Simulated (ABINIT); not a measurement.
**Worked example: self-consistent single point of NbC (Fm-3m, 2 atoms in the cell) in ABINIT**

Computed with PBE, norm-conserving pseudopotentials (PseudoDojo nc-sr-05 PBE standard) (plane waves; ABINIT).

Input:

```
# NbC, PseudoDojo nc-sr-05 PBE standard
pp_dirpath "./"
pseudos "Nb.upf, C.upf"
acell 3*1.0 Angstrom
rprim
        -0.0000000000    2.2282950000    2.2282950000
         2.2282950000    0.0000000000    2.2282950000
         2.2282950000    2.2282950000    0.0000000000
natom 2
ntypat 2
znucl 41 6
typat 1 2
xred
         0.0000000000    0.0000000000    0.0000000000
         0.5000000000    0.5000000000    0.5000000000
ecut 41
occopt 3
tsmear 0.1 eV
nband 14
kptopt 1
ngkpt 7 7 7
nshiftk 1
shiftk 0 0 0
nstep 100
tolvrs 1.0e-12
prtwf 0
prtden 0
enunit 1
```

Log, with long lists cut:

```
 Symmetries : space group Fm -3 m (#225); Bravais cF (face-center cubic)

 -outvars: echo values of preprocessed input variables --------
            acell      1.8897261329E+00  1.8897261329E+00  1.8897261329E+00 Bohr
             ecut      4.10000000E+01 Hartree
           enunit           1
              ixc     -101130
         kptrlatt        7    0    0      0    7    0      0    0    7
          kptrlen      4.16854594E+01
            natom           2
            nband          14
            ngfft          36      36      36
             nkpt          20
            nstep         100
             nsym          48
           ntypat           2
           occopt           3
            rprim     -0.0000000000E+00  2.2282950000E+00  2.2282950000E+00
                       2.2282950000E+00  0.0000000000E+00  2.2282950000E+00
                       2.2282950000E+00  2.2282950000E+00  0.0000000000E+00
          spgroup         225
           tolvrs      1.00000000E-12
           tsmear      3.67493254E-03 Hartree
            typat      1  2
             xred      0.0000000000E+00  0.0000000000E+00  0.0000000000E+00
                       5.0000000000E-01  5.0000000000E-01  5.0000000000E-01
            znucl       41.00000    6.00000

== DATASET  1 ==================================================================

 Real(R)+Recip(G) space primitive vectors, cartesian coordinates (Bohr,Bohr^-1):
 R(1)=  0.0000000  4.2108673  4.2108673  G(1)= -0.1187404  0.1187404  0.1187404
 R(2)=  4.2108673  0.0000000  4.2108673  G(2)=  0.1187404 -0.1187404  0.1187404
 R(3)=  4.2108673  4.2108673  0.0000000  G(3)=  0.1187404  0.1187404 -0.1187404
 Unit cell volume ucvol=  1.4932917E+02 bohr^3
 Angles (23,13,12)=  6.00000000E+01  6.00000000E+01  6.00000000E+01 degrees

 getcut: wavevector=  0.0000  0.0000  0.0000  ngfft=  36  36  36
         ecut(hartree)=     41.000   => boxcut(ratio)=   2.09729

12 -101130 2 -1 1680                          pspcod,pspxc,lmax,lloc,mmax
     nproj     2     2     2

12 -101130 1 -1 1248                          pspcod,pspxc,lmax,lloc,mmax
     nproj     2     2     0

   3.40315009E+02                                ecore*ucvol(ha*bohr**3)

_setup2: Arith. and geom. avg. npw (full set) are    1870.522    1870.494

--- !BeginCycle
solver: {iscf: 7, nstep: 100, nline: 4, wfoptalg: 0, }
tolerances: {tolvrs: 1.00E-12, }
...

     iter   Etot(hartree)      deltaE(h)  residm     vres2
 ETOT  1  -68.012401381376    -6.801E+01 1.507E-01 1.806E+03
 ETOT  2  -67.716676620726     2.957E-01 9.206E-02 3.444E+03
 ETOT  3  -68.348017515884    -6.313E-01 2.106E-02 9.057E+00
 ETOT  4  -68.349447135761    -1.430E-03 1.978E-03 3.914E+00
 ETOT  5  -68.348867143923     5.800E-04 4.522E-04 5.602E+00
 ETOT  6  -68.349839749272    -9.726E-04 7.051E-04 7.874E-01
 ETOT  7  -68.349996105179    -1.564E-04 2.491E-04 7.302E-03
 ETOT  8  -68.349997562316    -1.457E-06 4.479E-04 3.417E-05
 ETOT  9  -68.349997568752    -6.436E-09 1.397E-04 3.614E-07
 ETOT 10  -68.349997568815    -6.300E-11 2.518E-04 1.619E-08
 ETOT 11  -68.349997568818    -3.226E-12 7.129E-05 9.106E-12
 ETOT 12  -68.349997568816     2.331E-12 1.273E-04 6.159E-15

 At SCF step   12       vres2   =  6.16E-15 < tolvrs=  1.00E-12 =>converged.

 Cartesian components of stress tensor (hartree/bohr^3)
  sigma(1 1)= -2.10173547E-04  sigma(3 2)=  0.00000000E+00
  sigma(2 2)= -2.10173547E-04  sigma(3 1)=  0.00000000E+00
  sigma(3 3)= -2.10173547E-04  sigma(2 1)=  0.00000000E+00

 ----iterations are completed or convergence reached----

 reduced coordinates (array xred) for    2 atoms
       0.000000000000      0.000000000000      0.000000000000
       0.500000000000      0.500000000000      0.500000000000
 cartesian forces (eV/Angstrom) at end:
    1     -0.00000000000000    -0.00000000000000    -0.00000000000000
    2     -0.00000000000000    -0.00000000000000    -0.00000000000000
 frms,max,avg= 0.0000000E+00 0.0000000E+00   0.000E+00  0.000E+00  0.000E+00 e/A
 length scales=  1.889726132886  1.889726132886  1.889726132886 bohr
              =  1.000000000000  1.000000000000  1.000000000000 angstroms
 Fermi (or HOMO) energy (eV) =  15.59162   Average Vxc (eV)= -13.47319
 Eigenvalues (   eV  ) for nkpt=  20  k points:
 kpt#   1, nband= 14, wtk=  0.00292, kpt=  0.0000  0.0000  0.0000 (reduced coord)
 -40.23060  -15.94854  -15.94854  -15.94854    2.03356   14.18241   14.18241   14.18241
  15.29952   15.29952   15.29952   15.87358   15.87358   23.25401
 prteigrs : prtvol=0 or 1, do not print more k-points.

--- !EnergyTerms
comment             : Components of total free energy in Hartree
kinetic             :  2.21658731687214E+01
hartree             :  7.29898332265217E+00
xc                  : -1.52304548718242E+01
Ewald energy        : -5.70863219359841E+01
psp_core            :  2.27895863787050E+00
local_psp           : -3.53789160772747E+01
non_local_psp       :  7.60272348025451E+00
internal            : -6.83491542755845E+01
'-kT*entropy'       : -8.43293231501711E-04
total_energy        : -6.83499975688160E+01
total_energy_eV     : -1.85989802067512E+03
band_energy         : -3.27330953041439E+00
...

-Cartesian components of stress tensor (GPa)         [Pressure=  6.1835E+00 GPa]
- sigma(1 1)= -6.18351818E+00  sigma(3 2)=  0.00000000E+00
- sigma(2 2)= -6.18351818E+00  sigma(3 1)=  0.00000000E+00
- sigma(3 3)= -6.18351818E+00  sigma(2 1)=  0.00000000E+00

 Calculation completed.
```

The run converged in 12 iterations.

The starting cell has typed, rounded lattice constants, without a prior relaxation at this level. Its lattice was rescaled by up to half a per cent. Spin polarisation is off. With a pressure of about 6 GPa the cell is away from its equilibrium volume at this level.
